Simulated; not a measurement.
Results of G0W0@PBEsol (plane waves, hard PAW, contour deformation, complete-basis limit) for Ca4Sb2O (I4/mmm, No. 139, 7 atoms in the cell; start mp-13660).

Settings: largest k mesh 6×6×6 (not extrapolated in the mesh).

Cell (relaxed with PBEsol):

```cif
data_Ca4OSb2
_chemical_formula_sum 'Ca4 Sb2 O1'
_space_group_name_H-M_alt 'P 1'
_space_group_IT_number 1
_cell_length_a 8.70339
_cell_length_b 8.70339
_cell_length_c 8.70339
_cell_angle_alpha 149.070
_cell_angle_beta 149.070
_cell_angle_gamma 44.308
loop_
_space_group_symop_operation_xyz
  'x, y, z'
loop_
_atom_site_label
_atom_site_type_symbol
_atom_site_fract_x
_atom_site_fract_y
_atom_site_fract_z
_atom_site_occupancy
Ca1 Ca 0.66484 0.66484 0.00000 1
Ca2 Ca 0.33516 0.33516 0.00000 1
Ca3 Ca 0.00000 0.50000 0.50000 1
Ca4 Ca 0.50000 0.00000 0.50000 1
Sb1 Sb 0.86054 0.86054 0.00000 1
Sb2 Sb 0.13946 0.13946 0.00000 1
O1 O 0.50000 0.50000 0.00000 1
```

### Question
Predict the band gap.

### Answer

band gap: 1.87 eV

Note: the gap holds a correction of +0.15 eV to the complete basis.

Spin–orbit coupling is not included.

Cost on a shared machine: about 30 core-hours (a rough figure).

A start named mp-… is a Materials Project structure, which need not be a measured phase.
